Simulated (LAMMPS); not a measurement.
MD of SiC (zinc blende) at zero pressure over temperature, 1000 atoms; each row names its start.

Level of theory: classical MD, pair style gw, file SiC.gw (LAMMPS).

```json
[
 {"T (K), start": "100, crystal", "state": "crystal; no diffusion seen in 30 ps", "volume": "10.3683 ± 0.0001 Å³/atom", "enthalpy": "-6.3861 ± 0.0001 eV/atom", "first peak of g(r), C-Si": "1.89 Å, height 26.5", "coordination number of C by Si": "4.00 (counted to 2.58 Å)", "D(C)": "-", "D(Si)": "-"},
 {"T (K), start": "200, crystal", "state": "crystal; no diffusion seen in 30 ps", "volume": "10.3755 ± 0.0002 Å³/atom", "enthalpy": "-6.3601 ± 0.0001 eV/atom", "first peak of g(r), C-Si": "1.89 Å, height 21.2", "coordination number of C by Si": "4.00 (counted to 2.58 Å)", "D(C)": "-", "D(Si)": "-"},
 {"T (K), start": "300, crystal", "state": "crystal; no diffusion seen in 30 ps", "volume": "10.3826 ± 0.0002 Å³/atom", "enthalpy": "-6.3341 ± 0.0001 eV/atom", "first peak of g(r), C-Si": "1.89 Å, height 18.2", "coordination number of C by Si": "4.00 (counted to 2.62 Å)", "D(C)": "-", "D(Si)": "-"},
 {"T (K), start": "1300, crystal", "state": "crystal; no diffusion seen in 30 ps", "volume": "10.459 ± 0.001 Å³/atom", "enthalpy": "-6.0672 ± 0.0005 eV/atom", "first peak of g(r), C-Si": "1.89 Å, height 9.1", "coordination number of C by Si": "4.00 (counted to 2.58 Å)", "D(C)": "-", "D(Si)": "-"},
 {"T (K), start": "1740, crystal", "state": "crystal; no diffusion seen in 30 ps", "volume": "10.472 ± 0.002 Å³/atom", "enthalpy": "-5.9515 ± 0.0007 eV/atom", "first peak of g(r), C-Si": "1.89 Å, height 8.1", "coordination number of C by Si": "4.00 (counted to 2.54 Å)", "D(C)": "-", "D(Si)": "-"},
 {"T (K), start": "2180, crystal", "state": "crystal; no diffusion seen in 30 ps", "volume": "10.511 ± 0.002 Å³/atom", "enthalpy": "-5.834 ± 0.001 eV/atom", "first peak of g(r), C-Si": "1.89 Å, height 7.2", "coordination number of C by Si": "4.00 (counted to 2.50 Å)", "D(C)": "-", "D(Si)": "-"},
 {"T (K), start": "2610, crystal", "state": "crystal; no diffusion seen in 30 ps", "volume": "10.558 ± 0.003 Å³/atom", "enthalpy": "-5.719 ± 0.001 eV/atom", "first peak of g(r), C-Si": "1.90 Å, height 6.5", "coordination number of C by Si": "3.99 (counted to 2.50 Å)", "D(C)": "-", "D(Si)": "-"},
 {"T (K), start": "3040, crystal", "state": "crystal; no diffusion seen in 30 ps", "volume": "10.614 ± 0.002 Å³/atom", "enthalpy": "-5.600 ± 0.001 eV/atom", "first peak of g(r), C-Si": "1.89 Å, height 6.0", "coordination number of C by Si": "3.98 (counted to 2.50 Å)", "D(C)": "-", "D(Si)": "-"},
 {"T (K), start": "3480, crystal", "state": "crystal; no diffusion seen in 30 ps", "volume": "10.722 ± 0.006 Å³/atom", "enthalpy": "-5.455 ± 0.002 eV/atom", "first peak of g(r), C-Si": "1.89 Å, height 5.7", "coordination number of C by Si": "3.95 (counted to 2.50 Å)", "D(C)": "-", "D(Si)": "-"},
 {"T (K), start": "1600, melt", "state": "slow or partial motion within 60 ps, no clear phase", "volume": "11.54 ± 0.05 Å³/atom", "enthalpy": "-5.635 ± 0.007 eV/atom", "first peak of g(r), C-Si": "1.91 Å, height 7.4", "coordination number of C by Si": "3.76 (counted to 2.38 Å)", "D(C)": "-", "D(Si)": "-"},
 {"T (K), start": "2030, melt", "state": "slow or partial motion within 60 ps, no clear phase", "volume": "11.16 ± 0.03 Å³/atom", "enthalpy": "-5.547 ± 0.005 eV/atom", "first peak of g(r), C-Si": "1.91 Å, height 6.5", "coordination number of C by Si": "3.81 (counted to 2.38 Å)", "D(C)": "-", "D(Si)": "-"},
 {"T (K), start": "2320, melt", "state": "liquid", "volume": "11.35 ± 0.03 Å³/atom", "enthalpy": "-5.444 ± 0.004 eV/atom", "first peak of g(r), C-Si": "1.91 Å, height 6.2", "coordination number of C by Si": "3.78 (counted to 2.42 Å)", "D(C)": "-", "D(Si)": "-"},
 {"T (K), start": "2610, melt", "state": "liquid", "volume": "11.41 ± 0.03 Å³/atom", "enthalpy": "-5.325 ± 0.004 eV/atom", "first peak of g(r), C-Si": "1.91 Å, height 5.6", "coordination number of C by Si": "3.73 (counted to 2.42 Å)", "D(C)": "(7.4 ± 0.3) × 10^-6 cm²/s", "D(Si)": "(5.40 ± 0.08) × 10^-6 cm²/s"},
 {"T (K), start": "2900, melt", "state": "liquid", "volume": "11.71 ± 0.02 Å³/atom", "enthalpy": "-5.203 ± 0.002 eV/atom", "first peak of g(r), C-Si": "1.91 Å, height 5.3", "coordination number of C by Si": "3.67 (counted to 2.42 Å)", "D(C)": "(1.50 ± 0.07) × 10^-5 cm²/s", "D(Si)": "(1.13 ± 0.01) × 10^-5 cm²/s"},
 {"T (K), start": "3190, melt", "state": "liquid", "volume": "11.96 ± 0.02 Å³/atom", "enthalpy": "-5.088 ± 0.003 eV/atom", "first peak of g(r), C-Si": "1.91 Å, height 5.2", "coordination number of C by Si": "3.60 (counted to 2.42 Å)", "D(C)": "(2.56 ± 0.04) × 10^-5 cm²/s", "D(Si)": "(1.87 ± 0.09) × 10^-5 cm²/s"},
 {"T (K), start": "3620, melt", "state": "liquid", "volume": "12.41 ± 0.04 Å³/atom", "enthalpy": "-4.911 ± 0.005 eV/atom", "first peak of g(r), C-Si": "1.91 Å, height 4.9", "coordination number of C by Si": "3.51 (counted to 2.42 Å)", "D(C)": "(4.8 ± 0.3) × 10^-5 cm²/s", "D(Si)": "(3.45 ± 0.10) × 10^-5 cm²/s"},
 {"T (K), start": "4060, melt", "state": "liquid", "volume": "12.874 ± 0.008 Å³/atom", "enthalpy": "-4.736 ± 0.002 eV/atom", "first peak of g(r), C-Si": "1.91 Å, height 4.7", "coordination number of C by Si": "3.43 (counted to 2.46 Å)", "D(C)": "(8.5 ± 0.2) × 10^-5 cm²/s", "D(Si)": "(6.3 ± 0.4) × 10^-5 cm²/s"},
 {"T (K), start": "4640, melt", "state": "liquid", "volume": "13.51 ± 0.04 Å³/atom", "enthalpy": "-4.511 ± 0.003 eV/atom", "first peak of g(r), C-Si": "1.91 Å, height 4.5", "coordination number of C by Si": "3.32 (counted to 2.46 Å)", "D(C)": "(1.23 ± 0.06) × 10^-4 cm²/s", "D(Si)": "(9.66 ± 0.07) × 10^-5 cm²/s"}
]
```

Caution (rows 100, crystal; 200, crystal; 300, crystal): nuclei are classical, which matters for such light atoms.

Caution (row 3480, crystal): this crystal lies over the melting point of about 3090 K that SiC.gw gives, so it is superheated.

Caution (rows 1600, melt; 2030, melt; 3620, melt): enthalpy drifts during the constant-pressure average: a transition or slow ageing; fluctuation values are void. At 1600 K the quenched melt had not settled: its volume, larger than at 2030 K, is not an equilibrium value, and its g(r) and coordination number were taken at fixed volume under a tension of about 1.9 GPa, not at zero pressure.

Caution (rows 1600, melt; 2030, melt; 2320, melt; 2610, melt; 2900, melt; 3190, melt; 3620, melt; 4060, melt; 4640, melt): at ambient pressure real SiC sublimes or decomposes before or as it melts, so this liquid is the model's.

Caution (rows 2320, melt; 2610, melt; 2900, melt): this liquid lies under the melting point of about 3090 K that SiC.gw gives, so it is undercooled.

From the crystal rows between 100 and 300 K, estimate the mean linear expansion coefficient and the heat capacity. The slope of ln V over three gives 2.3 × 10^-6 /K, and dH/dT = 3.0 kB/atom. Nuclei are classical here, so the heat capacity stays near 3 kB/atom, where a real crystal's falls off below its Debye temperature.

Fit an Arrhenius law to the diffusion of C in the liquid. ln D against 1/T from 2610 to 4640 K gives an activation energy of 1.47 eV and D0 = 0.0052 cm²/s.

Fit an Arrhenius law to the diffusion of Si in the liquid. ln D against 1/T from 2610 to 4640 K gives an activation energy of 1.49 eV and D0 = 0.0042 cm²/s.

States go by the mean squared displacement: a species diffuses where it passes 1.5 Å², still rises and gives D over 1e-6 cm²/s; a crystal has left its structure where atoms lie 0.35 Å off their sites on average or a cubic box changes its shape by 3 %, or the axial ratios of another lie 8 % off the starting cell's, which the potential's own relaxation can also do.

Errors of D are the spread over four groups of atoms in one short run; a floor of about 5 %, a picked value, is safer.

Errors shown are sampling errors alone.
